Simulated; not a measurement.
## GaN: element substitutions

Base system: GaN in the wurtzite structure (space group P6_3mc, No. 186).

```yaml
crystal:
  lattice:
    - [3.21861, 0.00000, 0.00000]
    - [-1.60931, 2.78740, 0.00000]
    - [0.00000, 0.00000, 5.24355]
  atoms:
    - { symbol: Ga, position: [0.66667, 0.33333, 0.00096] }
    - { symbol: Ga, position: [0.33333, 0.66667, 0.50096] }
    - { symbol: N, position: [0.66667, 0.33333, 0.62424] }
    - { symbol: N, position: [0.33333, 0.66667, 0.12424] }
```

Each row replaces one element on all its sites; cell and atoms are relaxed.

Levels (PAW, earlier PAW set): PBE (420 eV, no spin-orbit coupling); r2SCAN (500 eV, no spin-orbit coupling).

The base cell above is that of PBE; each level relaxes its own structures.

```json
[
 {"case": "N → B", "band gap, PBE": "zero", "band gap, r2SCAN": "zero"},
 {"case": "Ga → B", "band gap, PBE": "5.22 eV", "band gap, r2SCAN": "5.74 eV"},
 {"case": "Ga → Al", "band gap, PBE": "4.04 eV", "band gap, r2SCAN": "4.87 eV"}
]
```

The two levels differ by at most about 0.83 eV. They put the cases in the same order.

Stability against distortions was not tested. As relaxed here, GaB is a hypothetical phase, not in the database extracts checked. All final runs are without spin polarisation. GaB (to P6_3/mmc) changed shape or symmetry markedly on relaxing and may have left the parent's structure type.
